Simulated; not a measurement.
Starting geometry of a relaxation of a model of amorphous Zr$_{40}$O$_{80}$, as a machine-learned potential (CHGNet) left it. It is a model cell: composition and starting density were chosen by hand, and all elements were melted together.

```
ZrO2
1.0
   11.44044     0.00000     0.00000
    0.00000    11.44044     0.00000
    0.00000     0.00000    11.44044
Zr O
40 80
Direct
  0.88283   0.20617   0.00832
  0.72656   0.97412   0.80006
  0.21724   0.75589   0.68536
  0.53042   0.06695   0.40856
  0.18823   0.94743   0.90545
  0.11969   0.07469   0.21473
  0.16928   0.21997   0.45441
  0.28165   0.89406   0.42767
  0.86523   0.49734   0.95295
  0.74066   0.50905   0.54955
  0.69318   0.74319   0.03375
  0.37117   0.22694   0.15081
  0.92102   0.93178   0.02472
  0.56818   0.72544   0.31048
  0.64778   0.04493   0.08807
  0.45225   0.62826   0.56742
  0.88636   0.62728   0.23176
  0.41200   0.66496   0.06069
  0.58403   0.54429   0.83315
  0.33481   0.10211   0.68211
  0.46630   0.86798   0.81993
  0.75833   0.20641   0.56251
  0.81892   0.96685   0.30563
  0.06462   0.17638   0.79179
  0.00865   0.75152   0.44746
  0.61109   0.38008   0.06453
  0.00733   0.00369   0.59116
  0.07757   0.50243   0.70637
  0.99287   0.45375   0.44581
  0.10458   0.38177   0.17690
  0.23412   0.64397   0.29526
  0.37104   0.91919   0.15073
  0.32067   0.39033   0.63593
  0.56117   0.22051   0.83011
  0.53672   0.36672   0.36299
  0.09907   0.65463   0.00748
  0.32247   0.41161   0.92534
  0.84535   0.27687   0.27884
  0.88077   0.71678   0.75040
  0.71116   0.85029   0.54745
  0.18876   0.37445   0.78995
  0.22080   0.46981   0.27026
  0.23602   0.57345   0.65469
  0.60222   0.23324   0.46132
  0.79561   0.13510   0.16141
  0.61720   0.86214   0.71096
  0.14322   0.86997   0.55957
  0.46944   0.37093   0.18865
  0.06724   0.84012   0.01302
  0.42874   0.62203   0.24019
  0.78756   0.69248   0.60323
  0.36009   0.86172   0.96822
  0.88213   0.65442   0.04812
  0.59712   0.56673   0.65509
  0.14437   0.80484   0.34614
  0.89740   0.90986   0.47547
  0.26891   0.99303   0.28035
  0.26132   0.57633   0.98635
  0.47933   0.05173   0.79389
  0.68616   0.54860   0.01030
  0.41530   0.45916   0.50006
  0.77626   0.58311   0.81228
  0.69884   0.14192   0.74103
  0.16996   0.76135   0.84912
  0.70693   0.66774   0.20424
  0.70313   0.84155   0.36776
  0.22501   0.02240   0.07445
  0.21622   0.22320   0.26091
  0.41774   0.26021   0.73005
  0.07516   0.64352   0.18413
  0.10032   0.05969   0.41235
  0.47157   0.50374   0.99804
  0.56096   0.74664   0.49587
  0.13842   0.38153   0.55762
  0.93565   0.45048   0.25451
  0.92648   0.15505   0.64147
  0.02287   0.08409   0.96126
  0.44913   0.88335   0.32517
  0.99985   0.22749   0.15220
  0.96961   0.98297   0.19337
  0.66651   0.02878   0.52977
  0.62033   0.52751   0.41159
  0.82204   0.35732   0.44719
  0.82096   0.81964   0.90069
  0.15106   0.13238   0.62292
  0.67817   0.34617   0.24372
  0.92865   0.47537   0.61788
  0.80828   0.36343   0.05924
  0.80413   0.05278   0.94672
  0.70567   0.35709   0.63614
  0.94758   0.29963   0.86735
  0.32354   0.71646   0.45736
  0.10217   0.59657   0.42495
  0.29682   0.92360   0.74803
  0.84802   0.89948   0.68687
  0.23587   0.32380   0.05896
  0.54205   0.70800   0.91539
  0.44519   0.19472   0.31630
  0.22855   0.12269   0.83953
  0.64723   0.20311   0.00028
  0.03489   0.29963   0.36358
  0.63655   0.37951   0.87063
  0.03490   0.47485   0.03379
  0.00051   0.59144   0.84894
  0.32664   0.23750   0.53628
  0.46416   0.06968   0.10556
  0.76819   0.89445   0.12298
  0.61356   0.92583   0.94296
  0.38903   0.00813   0.52791
  0.27662   0.75567   0.14750
  0.03246   0.69264   0.64665
  0.83665   0.13398   0.39163
  0.53366   0.79659   0.13054
  0.87662   0.59855   0.42034
  0.41589   0.47864   0.77381
  0.44240   0.28036   0.97512
  0.05355   0.98612   0.76722
  0.40182   0.73203   0.70533
  0.91495   0.78646   0.29671
  0.63807   0.03034   0.27138
```

Computed with PBE, scalar-relativistic without spin-orbit coupling (plane waves to 420 eV, PAW). Sampling: the zone centre alone; Fermi-Dirac width 0.02 eV; no spin polarisation. The cell may change its volume and shape.

Bonds are counted up to Zr-Zr 3.41 Å, Zr-O 2.86 Å, O-O 1.58 Å. Two cations that share two anions don't count as bonded, nor two that share one unless they lie closer than Zr-Zr 3.32 Å.

Question: What does the relaxation do?

Answer: The energy falls by 7 meV/atom in 14 steps, and the largest force component goes from 0.54 to 0.014 eV/Å. The run converged. The volume changes by -1.2 %, to 1479.5 Å³ (the energy change holds a step of up to some meV/atom where a fresh plane-wave basis is taken at the new cell). Stress components of up to 0.0 GPa stay. Mean coordination at one set of cut-offs (metal atoms count anions alone where O, N, F or Cl are present): Zr 6.80 to 6.83, O 3.40 to 3.41.

Question: Which 6 atoms move most, and how (Å, apart from the cell's own change and a common shift)?

Answer: 
| atom | dx | dy | dz |
|---|---|---|---|
| O69 | -0.20 | 0.07 | 0.25 |
| O41 | 0.05 | 0.29 | -0.01 |
| O92 | 0.16 | -0.10 | -0.18 |
| Zr24 | -0.16 | -0.19 | -0.04 |
| Zr27 | 0.11 | 0.08 | -0.20 |
| O70 | 0.09 | -0.20 | -0.04 |
